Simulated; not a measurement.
Start of a relaxation of fcc Al (1 1 0) on wurtzite ZnO (0 0 1) (film strained to the substrate, faces as cut), prepared with a machine-learned potential:

```
CELL_PARAMETERS angstrom
      8.67671     0.00000     0.00284
      1.85929     5.36732     0.00687
     -2.21161     0.30128    28.05542
ATOMIC_POSITIONS crystal
  Zn 0.60173 0.54211 0.05634
  Zn 0.22479 0.74067 0.05967
  Zn 0.41430 0.15046 0.05490
  Zn 0.00934 0.34487 0.05478
  Zn 0.82082 0.93815 0.05417
  Zn 0.84099 0.26500 0.15049
  Zn 0.44142 0.46436 0.15135
  Zn 0.64078 0.86722 0.15050
  Zn 0.24011 0.07145 0.15160
  Zn 0.03803 0.66688 0.15120
  O  0.63496 0.53453 0.12710
  O  0.23323 0.73777 0.12961
  O  0.43378 0.13306 0.12622
  O  0.03286 0.33605 0.12538
  O  0.83405 0.93482 0.12490
  O  0.80059 0.28171 0.02878
  O  0.40147 0.47897 0.03428
  O  0.61174 0.87406 0.03006
  O  0.20498 0.07634 0.03022
  O  0.01887 0.67335 0.02956
  Zn 0.66646 0.52664 0.24600
  Zn 0.26531 0.72652 0.24600
  Zn 0.46637 0.12570 0.24645
  Zn 0.06524 0.32677 0.24654
  Zn 0.86520 0.92728 0.24637
  Zn 0.89098 0.25275 0.34120
  Zn 0.49104 0.45292 0.34065
  Zn 0.69138 0.85255 0.34140
  Zn 0.29099 0.05289 0.34123
  Zn 0.09099 0.65304 0.34105
  O  0.68511 0.52127 0.31719
  O  0.28446 0.72141 0.31721
  O  0.48502 0.12009 0.31752
  O  0.08459 0.32100 0.31753
  O  0.88448 0.92122 0.31740
  O  0.85965 0.26067 0.22150
  O  0.45981 0.46069 0.22230
  O  0.65950 0.86168 0.22157
  O  0.25904 0.06278 0.22242
  O  0.05810 0.66146 0.22207
  Zn 0.71581 0.51218 0.43556
  Zn 0.31659 0.71202 0.43548
  Zn 0.51628 0.11339 0.43598
  Zn 0.11531 0.31389 0.43635
  Zn 0.91781 0.91245 0.43644
  Zn 0.94191 0.23113 0.53773
  Zn 0.54321 0.43440 0.53621
  Zn 0.74331 0.83897 0.53453
  Zn 0.34199 0.03921 0.53460
  Zn 0.14574 0.62932 0.53771
  O  0.73116 0.50975 0.50673
  O  0.33945 0.70540 0.50670
  O  0.53524 0.10820 0.50742
  O  0.12784 0.30960 0.50770
  O  0.94352 0.90174 0.50777
  O  0.90983 0.24720 0.41249
  O  0.50994 0.44710 0.41199
  O  0.71089 0.84782 0.41282
  O  0.30947 0.04862 0.41270
  O  0.11029 0.64712 0.41238
  Al 0.07798 0.13900 0.65342
  Al 0.07101 0.64265 0.65330
  Al 0.57351 0.39645 0.64994
  Al 0.57408 0.89254 0.65268
  Al 0.31038 0.27833 0.61063
  Al 0.30983 0.77040 0.60755
  Al 0.81468 0.51785 0.60736
  Al 0.81554 0.02549 0.61068
  Al 0.10076 0.63379 0.75596
  Al 0.10287 0.12964 0.75631
  Al 0.60286 0.87996 0.75565
  Al 0.60187 0.38163 0.75729
  Al 0.34044 0.75850 0.70788
  Al 0.34043 0.26153 0.70919
  Al 0.83724 0.01398 0.70927
  Al 0.83850 0.50953 0.70715
  Al 0.13196 0.12193 0.85860
  Al 0.13167 0.61147 0.85689
  Al 0.62915 0.36915 0.86017
  Al 0.62731 0.87379 0.85952
  Al 0.36810 0.24642 0.80976
  Al 0.36903 0.74922 0.81109
  Al 0.86516 0.50149 0.80812
  Al 0.86599 0.00160 0.81177
  Al 0.10870 0.60420 0.97038
  Al 0.17757 0.10388 0.96399
  Al 0.61265 0.87295 0.96428
  Al 0.71576 0.31347 0.96504
  Al 0.37963 0.74151 0.91281
  Al 0.39601 0.25380 0.91253
  Al 0.91520 0.97723 0.91110
  Al 0.88651 0.49579 0.90759
```

Computed with PBE (plane waves to 420 eV, PAW). No spin–orbit coupling; the runs are not spin-polarised. Its k-point mesh 3×5×1, Fermi–Dirac width 0.05 eV.

Held fixed: cell quantities a, b, gamma; free forces relaxed under 0.04 eV/Å.

Task: What does it relax into, and how much energy is released?

Result: The energy falls by 0.577 eV, and the end has space group P1.

```
CELL_PARAMETERS angstrom
      8.67667    -0.00013     0.02654
      1.85921     5.36705     0.05721
     -2.13497     0.53785    28.10031
ATOMIC_POSITIONS crystal
  Zn 0.60517 0.56184 0.05895
  Zn 0.23098 0.75159 0.06033
  Zn 0.41789 0.16060 0.05287
  Zn 0.00672 0.35738 0.05422
  Zn 0.82950 0.94565 0.05423
  Zn 0.84416 0.26846 0.15040
  Zn 0.44363 0.46587 0.15069
  Zn 0.64325 0.87573 0.15013
  Zn 0.24298 0.07751 0.15046
  Zn 0.04141 0.66943 0.15068
  O  0.63790 0.54250 0.12843
  O  0.23647 0.74386 0.12947
  O  0.43633 0.13889 0.12467
  O  0.03403 0.34263 0.12453
  O  0.83834 0.94040 0.12448
  O  0.79479 0.29617 0.02978
  O  0.40967 0.49263 0.03487
  O  0.61973 0.88319 0.03034
  O  0.20415 0.09087 0.03056
  O  0.02881 0.67916 0.03003
  Zn 0.66847 0.52496 0.24440
  Zn 0.26791 0.72511 0.24436
  Zn 0.46856 0.12349 0.24520
  Zn 0.06815 0.32399 0.24525
  Zn 0.86820 0.92415 0.24517
  Zn 0.89307 0.24374 0.33914
  Zn 0.49340 0.44377 0.33863
  Zn 0.69398 0.84321 0.33951
  Zn 0.29340 0.04336 0.33947
  Zn 0.09412 0.64337 0.33920
  O  0.68739 0.51443 0.31538
  O  0.28702 0.71450 0.31537
  O  0.48742 0.11259 0.31594
  O  0.08724 0.31355 0.31593
  O  0.88740 0.91339 0.31586
  O  0.86253 0.25988 0.22092
  O  0.46213 0.45991 0.22137
  O  0.66215 0.86268 0.22080
  O  0.26157 0.06339 0.22106
  O  0.06100 0.66052 0.22113
  Zn 0.71814 0.49564 0.43304
  Zn 0.32021 0.69469 0.43324
  Zn 0.51887 0.09605 0.43344
  Zn 0.11695 0.29682 0.43373
  Zn 0.92140 0.89475 0.43374
  Zn 0.94142 0.21345 0.53109
  Zn 0.54616 0.40970 0.52994
  Zn 0.74751 0.81431 0.52909
  Zn 0.34246 0.01675 0.52941
  Zn 0.15004 0.60946 0.53102
  O  0.73444 0.48719 0.50418
  O  0.34399 0.68227 0.50442
  O  0.53797 0.08287 0.50521
  O  0.13068 0.28722 0.50503
  O  0.94617 0.87958 0.50510
  O  0.91191 0.23223 0.41010
  O  0.51275 0.43139 0.40968
  O  0.71377 0.83310 0.41066
  O  0.31208 0.03364 0.41063
  O  0.11395 0.63142 0.41021
  Al 0.07190 0.15463 0.65786
  Al 0.06969 0.65720 0.65879
  Al 0.56914 0.40774 0.65241
  Al 0.57117 0.90507 0.65943
  Al 0.30592 0.28883 0.60952
  Al 0.30291 0.78824 0.60979
  Al 0.81293 0.53433 0.60980
  Al 0.80909 0.03868 0.60906
  Al 0.09494 0.64331 0.76045
  Al 0.09975 0.14036 0.76038
  Al 0.59788 0.89076 0.76085
  Al 0.59670 0.39190 0.75857
  Al 0.33474 0.77171 0.71016
  Al 0.33508 0.27473 0.71015
  Al 0.83298 0.02699 0.70956
  Al 0.83329 0.52207 0.70997
  Al 0.12830 0.12305 0.86309
  Al 0.12394 0.62602 0.86334
  Al 0.62192 0.37624 0.86282
  Al 0.61994 0.87742 0.86281
  Al 0.36003 0.25924 0.81367
  Al 0.36095 0.75701 0.81338
  Al 0.86095 0.50689 0.81296
  Al 0.86026 0.00978 0.81241
  Al 0.11111 0.62784 0.96994
  Al 0.16068 0.10423 0.96535
  Al 0.63478 0.86774 0.96534
  Al 0.68990 0.34000 0.96853
  Al 0.38799 0.73091 0.91855
  Al 0.38565 0.25243 0.91841
  Al 0.88649 0.99184 0.91364
  Al 0.88764 0.49179 0.91373
```
